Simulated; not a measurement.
We look at the formation energy of MoW (CsCl type, Pm-3m) from the elements. Reaction: W (bcc) + Mo (bcc) → MoW (CsCl type). Negative: the products are lower in energy. The value is per atom of the solid.

MoW (CsCl type, Pm-3m), 2 atoms in the cell; this is a structure built by hand that this text hasn't matched to a measured one; spin state with PBE: run without spin, k-point mesh 16×16×16 on the run's own vectors.
```xyz
2
Lattice="3.1719 0.0000 0.0000 0.0000 3.1719 0.0000 0.0000 0.0000 3.1719" Properties=species:S:1:pos:R:3 pbc="T T T"
Mo     0.0000     0.0000     0.0000
W      1.5860     1.5860     1.5860
```

W (bcc, Im-3m), 1 atom in the cell; spin state with PBE: run without spin, k-point mesh 26×26×26 on the run's own vectors. Conventional cell: a = b = c = 3.184 Å, α = β = γ = 90.00°.

Mo (bcc, Im-3m), 1 atom in the cell; spin state with PBE: run without spin, k-point mesh 26×26×26 on the run's own vectors. Conventional cell: a = 3.1612 Å, b = 3.1612 Å, c = 3.1612 Å, α = 90.00°, β = 90.00°, γ = 90.00°.

Computed with an electronic-structure code (plane waves, PAW), the program's default PAW set, cutoff 420 eV. The structures are at rest with PBE. Neutral cells; Fermi-Dirac smearing of at most 0.10 eV in the solids, energies taken to zero width. A dispersion term (D3(BJ), or D4 for r2SCAN) was computed beside these levels and is taken off wherever the name lacks it. No zero-point or thermal terms. The runs are scalar-relativistic, without spin-orbit coupling.

Problem. Estimate the value that PBE returns for this input.

Solution. -0.01 eV/atom, for W (bcc) + Mo (bcc) → MoW (CsCl type).

The program is a quantum-chemistry and plane-wave code.
